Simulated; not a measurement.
The parent structure is BaS in the rock salt structure (space group Fm-3m, No. 225; a = 6.429 Å). Axes: x, y, z lie along the cube axes.

All numbers come from Kohn–Sham DFT with the PBE functional, run with PAW and 420 eV plane waves, spin-orbit coupling left out.

For the base:

- Band gap: 2.23 eV
- Valence-band top at Γ: 0.00, 0.00, 0.00 eV
- Pressure: -0.01 GPa

Modification: biaxial strain −0.50 %, plane normal [001], relaxed out of plane (Cartesian); in-plane vectors clamped, the third vector and the atoms free.

### Question
Predict the new out-of-plane strain, band gap, valence-band top at Γ and pressure.

### Answer
The out-of-plane strain comes out as +0.20 %; the band gap drops by 0.02 eV, from 2.23 eV to 2.21 eV; the valence-band top at Γ (three highest levels, from the VBM) goes from 0.00, 0.00, 0.00 eV to 0.00, 0.00, -0.02 eV; the pressure (mean of the normal stresses, compression positive) increases by 0.35 GPa to 0.34 GPa.

Stability against distortions was not tested.
